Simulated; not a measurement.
**PBE-D3(BJ) against r2SCAN+rVV10: Bi2Te3**

The parent structure is Bi2Te3 in the Bi2Te3 type structure (space group R-3m, No. 166; a = 4.387 Å, c = 30.286 Å (hexagonal axes)).

(Cell as relaxed with PBE-D3(BJ).)

Levels (PAW): PBE-D3(BJ) (420 eV, no spin-orbit coupling); r2SCAN+rVV10 (500 eV, no SOC).

Each level relaxes its own structure.

```json
[
 {"quantity": "volume per atom", "PBE-D3(BJ)": "33.65 Å³", "r2SCAN+rVV10": "34.99 Å³"},
 {"quantity": "lattice parameter a", "PBE-D3(BJ)": "4.387 Å", "r2SCAN+rVV10": "4.395 Å"},
 {"quantity": "lattice parameter c", "PBE-D3(BJ)": "30.286 Å", "r2SCAN+rVV10": "31.384 Å"},
 {"quantity": "band gap", "PBE-D3(BJ)": "0.26 eV", "r2SCAN+rVV10": "0.68 eV"},
 {"quantity": "gap character", "PBE-D3(BJ)": "direct at Γ", "r2SCAN+rVV10": "direct at Γ"},
 {"quantity": "electron mass", "PBE-D3(BJ)": "0.13 mₑ along c, 0.074 mₑ across", "r2SCAN+rVV10": "0.43 mₑ along c, 0.090 mₑ across"},
 {"quantity": "hole mass", "PBE-D3(BJ)": "0.14 mₑ along c, 0.052 mₑ across", "r2SCAN+rVV10": "0.43 mₑ along c, 0.12 mₑ across"}
]
```

PBE-D3(BJ)'s volume per atom lies 1.34 Å³ below r2SCAN+rVV10's (3.8 %); PBE-D3(BJ)'s lattice parameter a lies 0.0074 Å below r2SCAN+rVV10's (0.2 %); PBE-D3(BJ)'s lattice parameter c lies 1.098 Å below r2SCAN+rVV10's (3.5 %); PBE-D3(BJ)'s band gap lies 0.414 eV below r2SCAN+rVV10's; the two agree on the gap character. Neither level is exact; r2SCAN+rVV10 is the comparison here, not a measurement.

Spin-orbit coupling, left out here, inverts the bands of Bi2Te3 at Γ, so the gaps, their place at Γ and the masses compare the two functionals and don't describe the real material. Effective masses come from finite differences of ±0.01 Å⁻¹. Stability against distortions was not tested. Real Bi2Te3 is a narrow-gap semiconductor.
